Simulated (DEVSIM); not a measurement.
System: Au/ZrO2/p-Si capacitor, at 300 K.

```tsv
layer (left to right)	material	thickness (nm)	Na (cm⁻³)
1	ZrO2	20.0	-
2	Si	2000	7.9e16
```

Metal gate on the left, work function 5.1 eV. Fixed charge at the semiconductor interface -1.1e10 cm⁻² (in units of +e); interface traps 1e10 cm⁻² eV⁻¹, uniform in energy, neutral level at 0.5 of the gap above the valence band.

The device is made up for the run: typed textbook-type constants, with dimensions and the other settings drawn at random. Values at 300 K.

```
parameter      ZrO2       Si
-------------  ----  -------
gap (eV)        5.7    1.124
affinity (eV)   2.6     4.05
permittivity     25     11.7
Nc (cm⁻³)         -  2.86e19
Nv (cm⁻³)         -   3.1e19
```

Simulated with DEVSIM: 1D Poisson equation in equilibrium, Boltzmann statistics, complete ionisation; no quantum confinement or tunnelling. Metal contacts follow the ideal Schottky-Mott rule: no Fermi-level pinning, no interface dipoles.

Give the band bending (positive: bands bend down) and minority sheet density.


```json
[
 {"Vg (V)": "-0.5", "ψs (V)": "-0.150", "minority carriers (cm⁻²)": "< 1e8"},
 {"Vg (V)": "-0.2", "ψs (V)": "-0.106", "minority carriers (cm⁻²)": "< 1e8"},
 {"Vg (V)": "0.1", "ψs (V)": "0.012", "minority carriers (cm⁻²)": "< 1e8"},
 {"Vg (V)": "0.4", "ψs (V)": "0.249", "minority carriers (cm⁻²)": "< 1e8"},
 {"Vg (V)": "0.7", "ψs (V)": "0.515", "minority carriers (cm⁻²)": "< 1e8"},
 {"Vg (V)": "1", "ψs (V)": "0.789", "minority carriers (cm⁻²)": "5.1e9"},
 {"Vg (V)": "1.3", "ψs (V)": "0.937", "minority carriers (cm⁻²)": "9.8e11"}
]
```
